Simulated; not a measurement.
# MgSe: strain along the normal

MgSe (rock salt, Fm-3m, 20.230 Å³/atom at rest) under an equal strain ε in the (001) plane with the normal axis free, as in a coherent film. PBEsol in a plane-wave DFT program (PAW, default set), 420 eV, 10×10×10 Γ-centred mesh, Fermi-Dirac smearing 0.05 eV; ions are relaxed within the symmetry of each cell.

Here s stands for strain and y for normal strain.

| strain (%) | normal strain (%) |
|---|---|
| -1.50 | 0.82 |
| -1.00 | 0.55 |
| -0.50 | 0.27 |
| 0.00 | 0.00 |
| 0.50 | -0.26 |
| 1.00 | -0.52 |
| 1.50 | -0.77 |
| 3.00 | ? |

The 7 complete rows are fitted with a straight line, y against s. Means: s 0, y 0.013. About the means, the sum of products is -3.7200 and the sum of squares of s is 7.0000; the slope is their ratio. Least squares gives y = 0.013 - 0.5314·s. Residuals (row less fit): 0.010, 0.006, -0.009, -0.013, -0.007, -0.002, 0.014; standard error 0.011 (degrees of freedom: 5). The slope, -0.53, is the elastic response of the normal axis, −2C12/C11 for this plane.

### Question
Predict the withheld y at s = 3.00 from the fit, and compare with the calculation.

### Answer
y = 0.013 - 0.5314 × 3.0 = -1.581%. The calculation gives -1.52%, 0.061% above the prediction (2.6 % of the range of y with this row included). The row lies outside the fitted rows, so this is an extrapolation. From the scatter of the fitted rows alone, a prediction at this place has a standard error of 0.017%, so the miss is 3.6 times that.

One order more, fitted to all 13 runs of the series, follows each within 0.01, so the miss is the next term of a smooth law. Rows are the converged runs of the series near zero and its far end; series whose fitted rows scatter by over a few per cent of the range, as at a crossing or softening among them, aren't shown in this form. Most that stay on the fit to the last digits aren't either.
